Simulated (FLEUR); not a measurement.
A self-consistent single point of Ca (Fm-3m, 1 atom in the cell) with FLEUR.

Computed with PBEsol, all-electron FLAPW (FLEUR), scalar-relativistic valence.

```
CELL_PARAMETERS angstrom
      0.00000     2.79837     2.79837
      2.79837     0.00000     2.79837
      2.79837     2.79837     0.00000
ATOMIC_POSITIONS crystal
  Ca 0.00000 0.00000 0.00000
```

Reference input (self-consistent single point, DFT, PBEsol, all-electron FLAPW (FLEUR), scalar-relativistic valence): Kmax = 3.8 1/bohr; GmaxXC = 15.2 1/bohr; xcFunctional = PBEs; jspins = 1; l_soc = F; mode = hist; fermiSmearingEnergy = 0.00367493 Htr; mesh (inpgen div1-3) = 5 5 5; inpgen gamma flag = false; Gmax = 15.2 1/bohr; numbands = 0; maxIterBroyd = 15. This run's input differs from it in these lines:

```diff
@@ -14,3 +14,3 @@
 &exco xctyp='PBEs' /
-&kpt div1=5 div2=5 div3=5 /
+&kpt div1=8 div2=8 div3=8 gamma=t /
 &end /
@@ -34,3 +34,3 @@
    <cell>
-      <bzIntegration valenceElectrons="10.0" mode="hist" fermiSmearingEnergy="0.00367493">
+      <bzIntegration valenceElectrons="10.0" mode="gauss" fermiSmearingEnergy="0.00734986">
          <kPointListSelection listName="default-1"/>
```

Output, abridged:

```
 Iteration:     1   Distance:       1.80886706 me/bohr^3
 Iteration:     2   Distance:       1.71135333 me/bohr^3
 Iteration:     3   Distance:       0.56966569 me/bohr^3
 Iteration:     4   Distance:       0.13684316 me/bohr^3
 Iteration:     5   Distance:       0.09975618 me/bohr^3
 Iteration:     6   Distance:       0.00510084 me/bohr^3
 Iteration:     7   Distance:       0.00471496 me/bohr^3
 Iteration:     8   Distance:       0.00026334 me/bohr^3
 Iteration:     9   Distance:       0.00012004 me/bohr^3
 Iteration:    10   Distance:       0.00000997 me/bohr^3
 Run finished successfully
 Stop message:
   Structural relaxation: Done

[file out, last iteration]
             iter=     11
[...]
          total density-effective poten   -1.0827199502E+03
          total charge density-energy d   -3.5245576113E+01
 Updated energy parameters for spin:           1
[...]
 fermi energy and band-weighting factors:
    0.237368

[...]
FERMIE:
          first approx. to ef    (T=0)  :   0.112757 htr   (energy of the highest occ. eigenvalue)
          number of occ. states  (T=0)  :        145
          first approx. to seigv (T=0)  :  -7.084768 htr
          sum of weights of occ. states :   5.019531
          sum of semicore charge        :   0.000000 e
          fermi energy=   0.11492 har   work function=  -3.12713 ev
          number of valence electrons=  10.00000
   [... lines left out ...]
          total moment                 =     0.00000
 Direct bandgap for spin            1 :    1.9710916877439449E-002  Htr
   [... lines left out ...]
 ---->    (input%tkb*entropy) TS=              0.0000000000 htr
 ---->    free energy=                      -679.5489382637 htr
      extrapolation for T->0
 ---->    total electron energy=            -679.5489382637 htr
 ***** TOTAL FORCES ON ATOMS *****
 TOTAL FORCE FOR ATOM TYPE=  1  X=  0.000   Y=  0.000   Z=  0.000
                       FX_TOT= 0.000000 FY_TOT= 0.000000 FZ_TOT= 0.000000
 Structural relaxation: Done
```

The run converged in 10 iterations. With mode = gauss FLEUR prints TS = 0, so the totals labelled free energy and T->0 extrapolation are the internal energy of the smeared state. FLEUR gives forces in its relaxation mode, with a further iteration, so its stop message speaks of a relaxation. 

The starting cell has typed, rounded lattice constants, without a prior relaxation at this level. Its lattice was rescaled by up to half a per cent. Values depend on the basis (sphere radii, cutoffs, local orbitals), which need not be converged. The log's line on a gap gives a spacing of levels on this mesh, which the program prints for metals too.
